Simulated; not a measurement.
Consider a (001) superlattice of 6 double layers of MgS and 6 of ZnSe (both in the zinc blende type), in-plane lattice that of MgS; the last plane of ZnSe is replaced by that of MgS, so both interfaces are alike; the cell holds Mg6S7Zn6Se5 (MgS held in this type, which need not be the stable form). Offsets are the edge of ZnSe less that of MgS.

Values marked by level come from PBE (plane waves to 420 eV, PAW); HSE06 (plane waves to 420 eV, PAW). Geometries and values that name no level are of the first. Spin–orbit coupling is left out; PBE gaps are too small against experiment. Its k-point mesh 6×6×1, Fermi–Dirac width 0.01 eV. HSE06 ran on meshes of its own (5×5×4); its edges and gaps are taken over the mesh and over extra points off it, mostly where PBE has its edges.

Problem. Predict its period, gap and band alignment.

Solution. period: 34.08 Å
in-plane lattice vector: 4.029 Å
strain of bulk ZnSe held on this lattice, in plane and along the normal: -0.60 %, then +0.65 %
PBE gap of the superlattice over the mesh and listed points off it: 1.57 eV
valence offset, ZnSe less MgS (PBE): +1.28 eV
valence offset, ZnSe less MgS (HSE06 edges on the PBE line-up): +1.38 eV
